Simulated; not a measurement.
Troubleshooting the program: a failed run on a (101) slab of CdTe (cut from a parent of space group no. 216; 16 atoms in the cell). The aim is a self-consistent single point with DFT, PBE, plane waves, PAW files.

Cell that was meant: a = 6.4658 Å, b = 9.1440 Å, c = 16.9624 Å, α = 90.00°, β = 90.00°, γ = 90.00°.

Part of the input:

```yaml
  lattice:
    - [6.46576700, 0.00000000, 0.00000000]
    - [0.00000000, 9.14397500, 0.00000000]
    - [6.46576700, 9.14397500, 0.00000000]
  atoms:
    - { symbol: Cd, position: [0.00000000, 0.62500000, 0.43159000] }
    - { symbol: Cd, position: [0.50000000, 0.37500000, 0.29477000] }
```

The program printed (abridged):

```
Error: invalid value for `crystal.lattice`: the lattice is degenerate (Ω = 0 Å³): its volume is under 1e-10 Å³
```

Task: From the messages shown, name the fault and mend the input.

Result: The fault is linearly dependent lattice vectors. Three vectors in one plane span no volume, and the reciprocal lattice does not exist. To fix it, correct the lattice vector. The program stopped before any SCF iteration.

The sound input it was made from differs as follows (other fixes are possible):
```diff
-    - [6.46576700, 9.14397500, 0.00000000]
+    - [0.00000000, 0.00000000, 16.96240000]
```

With that input, the run converged in 10 iterations: free energy E − TS (on the zero of these files) -121880.8332 eV; gap on the k-point mesh 0.88 eV; pressure averaged over the cell with its vacuum 0.62 GPa; largest force (vector length) 0.785 eV/Å (DFT, PBE, plane waves, PAW files).

On the sound input: the starting cell comes from a database of computed structures (which also holds hypothetical and non-ambient phases and stackings), without a prior relaxation at this level. The slab is cut from that crystal, and its faces are unrelaxed. Its lattice was rescaled in the plane by a random factor within 2.5 % of one. Spin-orbit coupling is off. Spin polarisation is off, though cut faces can carry moments; a gap of a slab can lie between surface states.
